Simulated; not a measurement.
A structure of (HgTe)7/(AgI)7 zinc blende (110) superlattice on InSb (AgI held in this type, which need not be the stable form) (the substrate's cell is 0.3 % off cubic on its mesh, so the two in-plane strains differ) off equilibrium:

```yaml
crystal:
  lattice:
    - [4.69647, 0.00000, 0.00000]
    - [0.00000, 6.62475, 0.00000]
    - [0.00000, 0.00000, 33.04388]
  atoms:
    - { symbol: Hg, position: [0.00000, 0.00000, 0.00000] }
    - { symbol: Te, position: [0.50000, 0.25000, 0.00000] }
    - { symbol: Hg, position: [0.50000, 0.50000, 0.07161] }
    - { symbol: Te, position: [0.00000, 0.75000, 0.07161] }
    - { symbol: Hg, position: [0.00000, 0.00000, 0.14322] }
    - { symbol: Te, position: [0.50000, 0.25000, 0.14322] }
    - { symbol: Hg, position: [0.50000, 0.50000, 0.21483] }
    - { symbol: Te, position: [0.00000, 0.75000, 0.21483] }
    - { symbol: Hg, position: [0.00000, 0.00000, 0.28644] }
    - { symbol: Te, position: [0.50000, 0.25000, 0.28644] }
    - { symbol: Hg, position: [0.50000, 0.50000, 0.35805] }
    - { symbol: Te, position: [0.00000, 0.75000, 0.35805] }
    - { symbol: Hg, position: [0.00000, 0.00000, 0.42966] }
    - { symbol: Te, position: [0.50000, 0.25000, 0.42966] }
    - { symbol: Ag, position: [0.50000, 0.50000, 0.50109] }
    - { symbol: I, position: [0.00000, 0.75000, 0.50109] }
    - { symbol: Ag, position: [0.00000, 0.00000, 0.57234] }
    - { symbol: I, position: [0.50000, 0.25000, 0.57234] }
    - { symbol: Ag, position: [0.50000, 0.50000, 0.64359] }
    - { symbol: I, position: [0.00000, 0.75000, 0.64359] }
    - { symbol: Ag, position: [0.00000, 0.00000, 0.71483] }
    - { symbol: I, position: [0.50000, 0.25000, 0.71483] }
    - { symbol: Ag, position: [0.50000, 0.50000, 0.78608] }
    - { symbol: I, position: [0.00000, 0.75000, 0.78608] }
    - { symbol: Ag, position: [0.00000, 0.00000, 0.85733] }
    - { symbol: I, position: [0.50000, 0.25000, 0.85733] }
    - { symbol: Ag, position: [0.50000, 0.50000, 0.92857] }
    - { symbol: I, position: [0.00000, 0.75000, 0.92857] }
```

Calculation: PBE (plane waves to 420 eV, PAW). Spin–orbit coupling is left out. Its k-point mesh 7×5×1, Fermi–Dirac width 0.01 eV.

What forces act on the atoms (eV/Å, in the order given), and what is the pressure?


| atom | Fx | Fy | Fz |
|---|---|---|---|
| Hg1 | 0.000 | 0.475 | 0.558 |
| Te2 | 0.000 | 0.063 | -0.359 |
| Hg3 | 0.000 | -0.070 | -0.024 |
| Te4 | 0.000 | -0.072 | -0.058 |
| Hg5 | 0.000 | 0.014 | 0.013 |
| Te6 | 0.000 | 0.020 | 0.029 |
| Hg7 | 0.000 | -0.050 | 0.000 |
| Te8 | 0.000 | 0.018 | 0.000 |
| Hg9 | 0.000 | 0.014 | -0.013 |
| Te10 | 0.000 | 0.020 | -0.029 |
| Hg11 | 0.000 | -0.070 | 0.024 |
| Te12 | 0.000 | -0.072 | 0.058 |
| Hg13 | 0.000 | 0.475 | -0.558 |
| Te14 | 0.000 | 0.063 | 0.359 |
| Ag15 | 0.000 | -0.269 | -0.316 |
| I16 | 0.000 | -0.166 | 0.398 |
| Ag17 | 0.000 | 0.012 | 0.015 |
| I18 | 0.000 | 0.017 | 0.053 |
| Ag19 | 0.000 | -0.019 | -0.004 |
| I20 | 0.000 | 0.009 | -0.011 |
| Ag21 | 0.000 | -0.001 | 0.000 |
| I22 | 0.000 | 0.005 | 0.000 |
| Ag23 | 0.000 | -0.019 | 0.004 |
| I24 | 0.000 | 0.009 | 0.011 |
| Ag25 | 0.000 | 0.012 | -0.015 |
| I26 | 0.000 | 0.017 | -0.053 |
| Ag27 | 0.000 | -0.269 | 0.316 |
| I28 | 0.000 | -0.166 | -0.398 |

Pressure: -0.07 GPa.
